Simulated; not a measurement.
Base system: SnTe in the rock salt structure (space group Fm-3m, No. 225; a = 6.409 Å). Axes: x, y, z lie along the cube axes.

(Cell as relaxed with PBE.)

Levels (PAW, earlier PAW set): PBE (420 eV, no spin-orbit coupling); r2SCAN (500 eV, without spin-orbit coupling).

Each level relaxes its own structure.

```tsv
base	PBE	r2SCAN
volume per atom	32.91 Å³	32.33 Å³
lattice parameter a	6.409 Å	6.371 Å
band gap	0.05 eV	0.13 eV
```

The change: tensor shear ε_xz = +0.39 % (engineering shear γ = 0.0078), atoms relaxed at fixed cell.

```csv
quantity,PBE,r2SCAN
shortest interatomic distance,3.205 Å,3.186 Å
energy relative to the base (free energy F),+0.1 meV/atom,+0.1 meV/atom
"valley order (the lowest conduction-band minima on the path, energy above the VBM, named in the base's zone)","L along [11-1] 0.01 eV; L along [1-11] 0.05 eV; a point along [10-1], about 0.6 Å⁻¹ from Γ 0.53 eV; a point along [101], about 0.6 Å⁻¹ from Γ 0.59 eV","L along [11-1] 0.08 eV; L along [1-11] 0.13 eV; a point along [10-1], about 0.6 Å⁻¹ from Γ 0.58 eV; a point along [101], about 0.6 Å⁻¹ from Γ 0.63 eV"
"pressure (mean of the normal stresses, compression positive)",0.0 GPa,0.0 GPa
```

PBE's shortest interatomic distance lies 0.019 Å above r2SCAN's (0.6 %); both order the valleys alike; the two agree on the energy relative to the base and pressure. Neither level is exact; r2SCAN is the comparison here, not a measurement.

With Te present, leaving out spin-orbit coupling can change the band edges. The cells carry an imposed strain or load. Whether these cells are dynamically stable was not tested. All final runs are without spin polarisation. A zero or small gap of SnTe can be the functional's error rather than a property of the material.
